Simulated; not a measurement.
Consider a periodic stack without vacuum, hcp Ti (0 0 1) on rock-salt YN (1 1 1) (film strained to the substrate, started from cuts of the bulks and a machine-learned relaxation): substrate slab N12Y15, film Ti16, surface cells [[-2, 1], [-1, -1]] and [[-2, -2], [0, -2]], film strained by +2.2 and +2.2 %, outermost planes Y/Y and Ti/Ti as cut, which need not be the usual terminations and can put a slab off its formula. Its start:

```
Ti16Y15N12
1.0
    6.00867     0.00000    -0.00023
    3.00433     5.20366     0.00013
    1.75162     1.30204    23.62973
N Y Ti
12 15 16
Direct
  0.64790   0.34970   0.11319
  0.31356   0.01811   0.11318
  0.98058   0.68359   0.11318
  0.62741   0.98617   0.23584
  0.29404   0.65304   0.23616
  0.96043   0.31994   0.23587
  0.60703   0.62253   0.35785
  0.27386   0.28908   0.35796
  0.94044   0.95577   0.35787
  0.58721   0.25817   0.48073
  0.25350   0.92436   0.48072
  0.92013   0.59143   0.48068
  0.65628   0.02994   0.05936
  0.32409   0.69785   0.05923
  0.98895   0.36437   0.05925
  0.63738   0.66764   0.17795
  0.30377   0.33424   0.17754
  0.97017   0.00118   0.17762
  0.61694   0.30489   0.29702
  0.28344   0.97092   0.29701
  0.95108   0.63752   0.29710
  0.59736   0.94135   0.41592
  0.26415   0.60795   0.41661
  0.93047   0.27441   0.41658
  0.57851   0.57996   0.53490
  0.24560   0.24355   0.53427
  0.90904   0.91025   0.53490
  0.01317   0.95521   0.65897
  0.98871   0.46069   0.65574
  0.50910   0.94001   0.65504
  0.49395   0.43441   0.65960
  0.81935   0.26009   0.74881
  0.81970   0.75926   0.74771
  0.31568   0.25426   0.74816
  0.32328   0.75603   0.74891
  0.96352   0.90340   0.84516
  0.97198   0.40046   0.84709
  0.47181   0.90027   0.84568
  0.47361   0.39441   0.84517
  0.79490   0.21574   0.93751
  0.78280   0.71374   0.93849
  0.29915   0.20314   0.93799
  0.27855   0.70754   0.93269
```

The start was prepared with a machine-learned potential, and the result is one local minimum, with the in-plane cell held and forces under 0.04 eV/Å; the film can end far from its bulk form.

All values below come from PBE (plane waves to 420 eV, PAW). No spin–orbit coupling; the runs are not spin-polarised; PBE gaps are too small against experiment. Its k-point mesh 5×5×1, Fermi–Dirac width 0.05 eV.

Predict the relaxed interface.


| Quantity | Result |
|---|---|
| interface area | 31.3 Å² |
| period | 23.74 Å |
| gaps between the outermost planes at the two interfaces | 2.90 and 2.90 Å |
| Ti–Y contacts across the interfaces within 1.22 times the sum of covalent radii | 24, mean 3.64 Å |
